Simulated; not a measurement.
Step 3 of a relaxation of a melt-quenched model of amorphous alumina (Al40O60). It is a model cell: composition and starting density were chosen by hand, and all elements were melted together.

```yaml
crystal:
  lattice:
    - [10.20194, 0.02927, -0.12428]
    - [0.02927, 10.38409, -0.02402]
    - [-0.12428, -0.02402, 10.25887]
  atoms:
    - { symbol: Al, position: [0.51878, 0.09845, 0.57281] }
    - { symbol: Al, position: [0.71066, 0.73388, 0.37899] }
    - { symbol: Al, position: [0.68281, 0.98201, 0.82164] }
    - { symbol: Al, position: [0.92419, 0.67556, 0.63252] }
    - { symbol: Al, position: [0.06027, 0.89342, 0.20553] }
    - { symbol: Al, position: [0.11719, 0.45090, 0.48771] }
    - { symbol: Al, position: [0.49138, 0.88272, 0.38184] }
    - { symbol: Al, position: [0.03226, 0.29137, 0.85943] }
    - { symbol: Al, position: [0.58762, 0.13573, 0.25657] }
    - { symbol: Al, position: [0.76571, 0.92439, 0.12293] }
    - { symbol: Al, position: [0.37089, 0.39950, 0.71061] }
    - { symbol: Al, position: [0.83397, 0.23622, 0.10485] }
    - { symbol: Al, position: [0.61681, 0.30277, 0.77294] }
    - { symbol: Al, position: [0.06989, 0.78533, 0.82458] }
    - { symbol: Al, position: [0.91753, 0.23673, 0.39675] }
    - { symbol: Al, position: [0.28440, 0.08213, 0.18424] }
    - { symbol: Al, position: [0.82208, 0.43674, 0.58456] }
    - { symbol: Al, position: [0.47737, 0.68156, 0.14061] }
    - { symbol: Al, position: [0.51283, 0.81935, 0.65401] }
    - { symbol: Al, position: [0.38800, 0.27094, 0.38918] }
    - { symbol: Al, position: [0.46999, 0.96179, 0.01456] }
    - { symbol: Al, position: [0.76252, 0.60090, 0.10444] }
    - { symbol: Al, position: [0.28019, 0.97646, 0.76503] }
    - { symbol: Al, position: [0.06470, 0.54299, 0.97932] }
    - { symbol: Al, position: [0.12853, 0.33113, 0.20672] }
    - { symbol: Al, position: [0.97893, 0.59762, 0.25420] }
    - { symbol: Al, position: [0.97680, 0.03008, 0.92703] }
    - { symbol: Al, position: [0.83419, 0.14491, 0.67037] }
    - { symbol: Al, position: [0.33899, 0.46450, 0.13836] }
    - { symbol: Al, position: [0.21107, 0.99884, 0.44664] }
    - { symbol: Al, position: [0.32696, 0.67929, 0.90762] }
    - { symbol: Al, position: [0.26476, 0.66416, 0.64785] }
    - { symbol: Al, position: [0.33696, 0.23151, 0.94545] }
    - { symbol: Al, position: [0.24422, 0.69833, 0.34825] }
    - { symbol: Al, position: [0.74177, 0.69998, 0.87121] }
    - { symbol: Al, position: [0.58415, 0.57101, 0.58605] }
    - { symbol: Al, position: [0.88924, 0.93443, 0.43344] }
    - { symbol: Al, position: [0.14657, 0.22240, 0.63765] }
    - { symbol: Al, position: [0.67152, 0.43655, 0.30847] }
    - { symbol: Al, position: [0.60386, 0.41213, 0.02758] }
    - { symbol: O, position: [0.60433, 0.82120, 0.50311] }
    - { symbol: O, position: [0.54108, 0.43830, 0.67721] }
    - { symbol: O, position: [0.31538, 0.85487, 0.41111] }
    - { symbol: O, position: [0.86493, 0.78473, 0.51001] }
    - { symbol: O, position: [0.63704, 0.81800, 0.78049] }
    - { symbol: O, position: [0.43451, 0.97142, 0.64921] }
    - { symbol: O, position: [0.30378, 0.55130, 0.77549] }
    - { symbol: O, position: [0.21752, 0.20750, 0.09297] }
    - { symbol: O, position: [0.59636, 0.54481, 0.16627] }
    - { symbol: O, position: [0.34732, 0.62148, 0.24023] }
    - { symbol: O, position: [0.19895, 0.24951, 0.82799] }
    - { symbol: O, position: [0.54962, 0.04607, 0.40473] }
    - { symbol: O, position: [0.74734, 0.76593, 0.04207] }
    - { symbol: O, position: [0.10918, 0.95100, 0.84965] }
    - { symbol: O, position: [0.45835, 0.05748, 0.16103] }
    - { symbol: O, position: [0.20106, 0.05436, 0.61324] }
    - { symbol: O, position: [0.97475, 0.51616, 0.57208] }
    - { symbol: O, position: [0.23343, 0.37244, 0.60276] }
    - { symbol: O, position: [0.99846, 0.45103, 0.85692] }
    - { symbol: O, position: [0.94818, 0.19427, 0.97640] }
    - { symbol: O, position: [0.21230, 0.93689, 0.15904] }
    - { symbol: O, position: [0.15017, 0.68838, 0.94400] }
    - { symbol: O, position: [0.16881, 0.45000, 0.08296] }
    - { symbol: O, position: [0.85470, 0.09504, 0.49650] }
    - { symbol: O, position: [0.42888, 0.79969, 0.01628] }
    - { symbol: O, position: [0.81027, 0.62223, 0.28291] }
    - { symbol: O, position: [0.75161, 0.58698, 0.64824] }
    - { symbol: O, position: [0.28970, 0.37003, 0.29011] }
    - { symbol: O, position: [0.93866, 0.58084, 0.08665] }
    - { symbol: O, position: [0.08526, 0.73193, 0.26969] }
    - { symbol: O, position: [0.79583, 0.88204, 0.29418] }
    - { symbol: O, position: [0.62255, 0.56423, 0.42156] }
    - { symbol: O, position: [0.63991, 0.98484, 0.98494] }
    - { symbol: O, position: [0.55013, 0.29372, 0.31404] }
    - { symbol: O, position: [0.64613, 0.10483, 0.69786] }
    - { symbol: O, position: [0.74879, 0.37821, 0.15472] }
    - { symbol: O, position: [0.79715, 0.36148, 0.42401] }
    - { symbol: O, position: [0.84889, 0.01724, 0.80262] }
    - { symbol: O, position: [0.06305, 0.27196, 0.48199] }
    - { symbol: O, position: [0.05143, 0.96507, 0.37310] }
    - { symbol: O, position: [0.44005, 0.33660, 0.06093] }
    - { symbol: O, position: [0.69421, 0.55130, 0.94087] }
    - { symbol: O, position: [0.99290, 0.20099, 0.71536] }
    - { symbol: O, position: [0.43774, 0.24190, 0.54967] }
    - { symbol: O, position: [0.67809, 0.28687, 0.93348] }
    - { symbol: O, position: [0.73991, 0.10637, 0.18039] }
    - { symbol: O, position: [0.44309, 0.27853, 0.81245] }
    - { symbol: O, position: [0.09719, 0.73212, 0.66380] }
    - { symbol: O, position: [0.05885, 0.46418, 0.31887] }
    - { symbol: O, position: [0.94160, 0.94422, 0.07812] }
    - { symbol: O, position: [0.21916, 0.60158, 0.48660] }
    - { symbol: O, position: [0.97124, 0.23833, 0.23021] }
    - { symbol: O, position: [0.40639, 0.56925, 0.01327] }
    - { symbol: O, position: [0.56132, 0.79084, 0.25674] }
    - { symbol: O, position: [0.31621, 0.80211, 0.77243] }
    - { symbol: O, position: [0.76892, 0.30732, 0.67938] }
    - { symbol: O, position: [0.28745, 0.12275, 0.35511] }
    - { symbol: O, position: [0.90071, 0.73258, 0.80631] }
    - { symbol: O, position: [0.36424, 0.05109, 0.90706] }
    - { symbol: O, position: [0.44526, 0.67168, 0.60876] }
```

Method: PBE, scalar-relativistic without spin-orbit coupling (plane waves to 420 eV, PAW). Sampling: the zone centre alone; Fermi-Dirac width 0.02 eV; no spin polarisation.

Task: Predict the force on each atom.

Result: 
| atom | Fx | Fy | Fz |
|---|---|---|---|
| Al1 | 0.00 | 0.00 | -0.07 |
| Al2 | 0.08 | 0.02 | 0.12 |
| Al3 | 0.04 | -0.01 | -0.09 |
| Al4 | -0.06 | -0.07 | 0.04 |
| Al5 | -0.05 | -0.05 | 0.05 |
| Al6 | 0.02 | 0.00 | 0.05 |
| Al7 | 0.00 | -0.04 | -0.06 |
| Al8 | -0.04 | 0.00 | 0.04 |
| Al9 | 0.03 | -0.02 | 0.02 |
| Al10 | 0.01 | -0.03 | -0.16 |
| Al11 | -0.10 | 0.25 | 0.18 |
| Al12 | -0.13 | 0.02 | -0.18 |
| Al13 | -0.02 | 0.00 | -0.12 |
| Al14 | -0.11 | 0.00 | 0.02 |
| Al15 | -0.01 | -0.02 | -0.06 |
| Al16 | -0.04 | 0.01 | -0.04 |
| Al17 | 0.06 | -0.02 | -0.02 |
| Al18 | 0.06 | -0.06 | 0.03 |
| Al19 | -0.01 | 0.00 | 0.00 |
| Al20 | 0.05 | 0.03 | 0.02 |
| Al21 | -0.04 | 0.06 | -0.04 |
| Al22 | -0.05 | -0.09 | 0.06 |
| Al23 | -0.14 | 0.01 | 0.00 |
| Al24 | 0.04 | 0.05 | 0.06 |
| Al25 | 0.00 | -0.02 | 0.07 |
| Al26 | 0.01 | 0.01 | 0.01 |
| Al27 | -0.01 | 0.04 | 0.07 |
| Al28 | -0.10 | -0.04 | -0.01 |
| Al29 | 0.02 | 0.06 | 0.05 |
| Al30 | -0.03 | -0.03 | 0.08 |
| Al31 | 0.14 | 0.05 | 0.10 |
| Al32 | 0.03 | 0.11 | -0.02 |
| Al33 | -0.01 | 0.01 | 0.01 |
| Al34 | 0.02 | -0.02 | 0.04 |
| Al35 | 0.01 | 0.05 | 0.01 |
| Al36 | -0.03 | 0.02 | -0.08 |
| Al37 | 0.00 | 0.03 | -0.06 |
| Al38 | 0.02 | 0.01 | 0.01 |
| Al39 | -0.01 | 0.01 | 0.04 |
| Al40 | -0.03 | 0.06 | 0.08 |
| O41 | -0.03 | 0.01 | 0.02 |
| O42 | -0.07 | 0.01 | 0.01 |
| O43 | 0.02 | 0.03 | -0.01 |
| O44 | -0.12 | -0.02 | -0.13 |
| O45 | -0.01 | 0.01 | 0.01 |
| O46 | 0.04 | 0.05 | -0.03 |
| O47 | 0.00 | -0.06 | -0.05 |
| O48 | 0.06 | -0.07 | 0.02 |
| O49 | -0.03 | 0.05 | 0.03 |
| O50 | -0.04 | -0.01 | 0.01 |
| O51 | 0.02 | 0.00 | 0.01 |
| O52 | -0.01 | 0.05 | 0.05 |
| O53 | -0.01 | -0.03 | 0.00 |
| O54 | 0.14 | 0.01 | -0.04 |
| O55 | 0.02 | -0.04 | -0.01 |
| O56 | 0.05 | -0.03 | 0.02 |
| O57 | 0.01 | 0.00 | -0.05 |
| O58 | 0.07 | -0.04 | -0.02 |
| O59 | -0.04 | 0.01 | -0.07 |
| O60 | 0.07 | -0.06 | -0.01 |
| O61 | 0.04 | -0.02 | -0.06 |
| O62 | 0.01 | 0.02 | 0.00 |
| O63 | -0.07 | -0.02 | -0.08 |
| O64 | 0.00 | -0.02 | 0.04 |
| O65 | -0.09 | -0.06 | -0.10 |
| O66 | 0.06 | 0.00 | -0.01 |
| O67 | 0.11 | 0.07 | 0.08 |
| O68 | -0.02 | 0.01 | -0.03 |
| O69 | 0.01 | -0.01 | 0.01 |
| O70 | -0.01 | 0.05 | -0.01 |
| O71 | 0.05 | 0.06 | -0.06 |
| O72 | 0.01 | -0.07 | 0.04 |
| O73 | 0.06 | -0.02 | 0.17 |
| O74 | 0.03 | -0.04 | -0.04 |
| O75 | 0.10 | 0.00 | 0.02 |
| O76 | -0.01 | 0.03 | -0.04 |
| O77 | 0.00 | 0.03 | -0.04 |
| O78 | -0.02 | -0.06 | 0.01 |
| O79 | 0.05 | -0.03 | 0.06 |
| O80 | 0.04 | 0.02 | -0.01 |
| O81 | 0.04 | -0.02 | -0.05 |
| O82 | -0.06 | -0.04 | -0.04 |
| O83 | 0.00 | -0.01 | 0.01 |
| O84 | 0.01 | -0.11 | -0.07 |
| O85 | 0.17 | -0.15 | 0.14 |
| O86 | -0.08 | 0.13 | 0.06 |
| O87 | 0.03 | 0.02 | -0.02 |
| O88 | -0.03 | 0.02 | -0.03 |
| O89 | 0.03 | -0.01 | -0.03 |
| O90 | -0.04 | 0.04 | -0.04 |
| O91 | -0.02 | 0.00 | -0.01 |
| O92 | 0.07 | 0.04 | 0.02 |
| O93 | -0.09 | -0.01 | 0.11 |
| O94 | -0.06 | -0.05 | 0.03 |
| O95 | -0.04 | -0.06 | -0.06 |
| O96 | -0.14 | 0.08 | 0.04 |
| O97 | -0.01 | 0.00 | -0.02 |
| O98 | 0.09 | -0.02 | 0.02 |
| O99 | 0.03 | 0.01 | 0.03 |
| O100 | -0.01 | -0.08 | -0.01 |
(forces in eV/Å)
